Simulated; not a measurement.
Ge under a change: x(Cd) = 0.25, 4 atoms, P-4m2

The reference is Ge in the diamond structure (space group Fd-3m, No. 227; a = 5.674 Å).

The other end (x = 1) is Cd in the diamond structure (space group Fd-3m, No. 227; a hypothetical phase, not in the database extracts checked): 34.63 Å³/atom, gap zero; this end may not be an ambient phase.

Now apply this change: Cd replaces 25.0 % of the Ge, ordered in a cell of 4 atoms (starting symmetry P-4m2) and fully relaxed.

Calculations: r2SCAN, without spin-orbit coupling. Γ-centred 12×12×7 mesh, Fermi–Dirac width 0.05 eV, for the changed cell.

* **Volume per atom**: 25.02 Å³ (base 22.84 Å³)
* **Density**: 5.48 g/cm³ (base 5.28 g/cm³)
* **Shortest interatomic distance**: 2.419 Å (base 2.457 Å)
* **Band gap**: zero (base 0.36 eV)
* **Deviation of the volume from the linear (Vegard-type) interpolation**: -3.0 %

Each cell is one ordered arrangement of few atoms, which overstates ordering effects compared with a random alloy. No phonon test of stability was made. All final runs are without spin polarisation. On relaxation the changed cell stretched strongly along c (a from 4.18 to 3.86 Å, c from 5.91 to 6.71 Å), but it kept the space group P-4m2 and four nearest neighbours around each atom: it is a heavily distorted diamond-type network.
